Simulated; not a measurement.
Consider a periodic stack without vacuum, rock-salt MgO (0 0 1) on zinc-blende GaSb (0 0 1) (film strained to the substrate, started from cuts of the bulks and a machine-learned relaxation; slabs Ga6Sb5 and Mg12O12, which can lie off the formulas): substrate slab Ga6Sb5, film Mg12O12, surface cells [[1, 0], [1, 1]] and [[0, -1], [2, 1]], film strained by +3.3 and +3.3 %, outermost planes Ga/Ga and MgO/MgO as cut, which need not be the usual terminations and can put a slab off its formula. Its start:

```
CELL_PARAMETERS angstrom
      4.39298     0.00000    -0.01038
      0.00000     4.39298    -0.01271
     -0.07214    -1.55218    30.63074
ATOMIC_POSITIONS crystal
  Ga 0.96881 0.03474 0.13221
  Ga 0.45729 0.74655 0.04138
  Ga 0.96833 0.12445 0.33551
  Ga 0.47261 0.57801 0.23314
  Ga 0.31180 0.19834 0.50601
  Ga 0.44592 0.67066 0.43723
  Sb 0.95913 0.51830 0.07816
  Sb 0.97354 0.60493 0.28424
  Sb 0.47120 0.05797 0.18182
  Sb 0.94001 0.69446 0.49226
  Sb 0.46768 0.15126 0.38665
  Mg 0.41519 0.04604 0.69192
  Mg 0.91531 0.54598 0.69196
  Mg 0.91235 0.02062 0.62456
  Mg 0.41267 0.52085 0.62470
  Mg 0.42066 0.09727 0.82842
  Mg 0.92071 0.59675 0.82847
  Mg 0.91788 0.07160 0.76033
  Mg 0.41779 0.57183 0.76031
  Mg 0.42645 0.15119 0.96457
  Mg 0.92798 0.64633 0.96523
  Mg 0.92372 0.12167 0.89698
  Mg 0.42403 0.62329 0.89624
  O  0.91493 0.04609 0.69334
  O  0.41499 0.54621 0.69337
  O  0.41221 0.02037 0.62494
  O  0.91203 0.52054 0.62513
  O  0.92034 0.09654 0.82887
  O  0.42056 0.59669 0.82882
  O  0.41758 0.07152 0.76106
  O  0.91764 0.57145 0.76110
  O  0.92585 0.14423 0.96365
  O  0.42595 0.64402 0.96538
  O  0.42337 0.12154 0.89639
  O  0.92350 0.62132 0.89648
```

The start was prepared with a machine-learned potential, and the result is one local minimum, with the in-plane cell held and forces under 0.04 eV/Å; the film can end far from its bulk form.

Computed with PBE (plane waves to 420 eV, PAW). Scalar-relativistic, without spin–orbit coupling. Its k-point mesh 5×5×1, Fermi–Dirac width 0.05 eV.

**Question.** Predict the relaxed interface.

**Answer.** 
```
Property                                                                                            Value
--------------------------------------------------------------------------------  -----------------------
interface area                                                                                    19.3 Å²
period                                                                                            29.53 Å
heights between the nearest atoms of the two slabs at the two interfaces                  2.39 and 2.39 Å
Ga–Mg contacts across the interfaces within 1.22 times the sum of covalent radii           2, mean 2.99 Å
Mg–Sb contacts across the interfaces within 1.22 times the sum of covalent radii           2, mean 3.36 Å
spin-polarised check at this geometry                                             falls back to no moment
```
